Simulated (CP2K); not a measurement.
Several settings converged on Be (P-3m1, 2 atoms in the cell)

```xyz
2
Lattice="2.2786 0.0000 0.0000 -1.1393 1.9733 0.0000 0.0000 0.0000 3.5621" Properties=species:S:1:pos:R:3 pbc="T T T"
Be     0.0000     1.3155     0.9405
Be     1.1393     0.6578     2.6716
```

Base method: PBE, GPW, DZVP-MOLOPT-SR-GTH basis, GTH-PBE potentials (GTH_POTENTIALS) in CP2K.

Base settings: CUTOFF = 600 Ry; REL_CUTOFF = 50 Ry; SMEAR/METHOD = FERMI_DIRAC; ELECTRONIC_TEMPERATURE = 1160.45 K; KPOINTS/SCHEME = MONKHORST-PACK 8 8 4; GAMMA_CENTERED = T; XC_FUNCTIONAL = PBE; Be/BASIS_SET = DZVP-MOLOPT-SR-GTH; Be/POTENTIAL = GTH-PBE-q4; METHOD = GPW.

Core times come from one kind of shared machine, to one figure; runs under 30 s give none.

**The k-point mesh**

Moved along: GAMMA_CENTERED.

The second cell is the first with its lattice scaled by 0.98.

Only quantities that move along the ladder and can be compared are tabulated.

```tsv
KPOINTS/SCHEME	free energy less the last step's (meV/atom)	energy of the compressed cell less the first (meV/atom)	pressure (GPa)	largest difference of a force vector from the last step's (eV/Å)
MONKHORST-PACK 3 3 2	731.75	36.35	7.98	0.039
MONKHORST-PACK 4 4 2	266.87	16.35	1.99	0.015
MONKHORST-PACK 4 4 3	88.39	11.58	0.28	0.015
MONKHORST-PACK 6 6 3	61.97	8.75	-0.91	0.030
MONKHORST-PACK 7 7 4	63.26	9.88	-0.53	0.012
MONKHORST-PACK 8 8 4	25.09	7.81	-1.16	0.011
MONKHORST-PACK 9 9 5	-7.49	7.19	-1.40	0.009
MONKHORST-PACK 12 12 7	-6.57	7.28	-1.37	0.002
MONKHORST-PACK 13 13 7	0.00	7.79	-1.21	0.000
```

Coarsest KPOINTS/SCHEME that holds the forces within 0.005 eV/Å of the last step, with all finer ones: MONKHORST-PACK 12 12 7; the step before is off by 0.009 eV/Å.

Coarsest KPOINTS/SCHEME that holds the energy of the compressed cell less the first within 0.2 meV/atom: not settled: the last two steps still differ by 0.51 meV/atom, over half the tolerance, so the ladder does not show it.

Coarsest KPOINTS/SCHEME that holds the pressure within 0.5 GPa of the last step, with all finer ones: MONKHORST-PACK 8 8 4; the step before is off by 0.67 GPa.

**The k-point mesh at a smearing width of 0.05 eV**

In this ladder: ELECTRONIC_TEMPERATURE = 580.23 K.

The second cell is the first with its lattice scaled by 0.98.

Only quantities that move along the ladder and can be compared are tabulated.

```tsv
KPOINTS/SCHEME	free energy less the last step's (meV/atom)	energy of the compressed cell less the first (meV/atom)	pressure (GPa)	largest difference of a force vector from the last step's (eV/Å)
MONKHORST-PACK 6 6 3	61.74	8.77	-0.90	0.037
MONKHORST-PACK 7 7 4	65.87	9.88	-0.53	0.017
MONKHORST-PACK 8 8 5	10.03	7.56	-1.28	0.004
MONKHORST-PACK 10 10 6	12.98	8.42	-1.00	0.012
MONKHORST-PACK 12 12 7	-6.65	7.28	-1.37	0.008
MONKHORST-PACK 15 15 8	0.00	7.42	-1.32	0.000
```

Coarsest KPOINTS/SCHEME that holds the free energy within 5 meV/atom: not settled: the last two steps still differ by 6.6 meV/atom, over half the tolerance, so the ladder does not show it.

Coarsest KPOINTS/SCHEME that holds the pressure within 0.5 GPa of the last step, with all finer ones: MONKHORST-PACK 8 8 5; the step before is off by 0.79 GPa.

**The width of Gaussian smearing**

In this ladder: SMEAR/METHOD = GAUSSIAN; ELECTRONIC_TEMPERATURE = default; KPOINTS/SCHEME = MONKHORST-PACK 13 13 7; GAMMA_CENTERED = default.

Narrow widths need finer meshes than wide ones, so the last steps can hold mesh noise.

Only quantities that move along the ladder and can be compared are tabulated; pressure and forces are left out, as mesh noise rules them at narrow widths.

```csv
SIGMA,free energy less the last step's (meV/atom),energy extrapolated to zero width less the last step's (meV/atom),core time / last (rough)
1 eV,-16.95,3.21,0.9
0.5 eV,-3.70,-0.25,1
0.3 eV,-1.41,-0.43,2
0.2 eV,-0.65,-0.24,1
0.1 eV,0.00,0.00,1
```

Widest SIGMA that holds the free energy within 5 meV/atom of the last step, with all finer ones: 0.5 eV; the step before is off by 17 meV/atom.

Widest SIGMA that holds the energy extrapolated to zero width within 1 meV/atom of the last step, with all finer ones: 0.5 eV; the step before is off by 3.2 meV/atom.

The extrapolation to zero width removes most of the smearing's effect on the energy.

On the base run: the starting cell has typed, rounded lattice constants, without a prior relaxation at this level. Its lattice was rescaled by up to half a per cent. One atom was moved a little off its site on purpose. Values carry the incompleteness of an atom-centred basis. Without a gap this mesh is coarse (it stands for a supercell whose shortest vector is 14 Å).

Left out of this page: 2 runs of the series outside the window shown, repeating another row's setting, or not comparable.
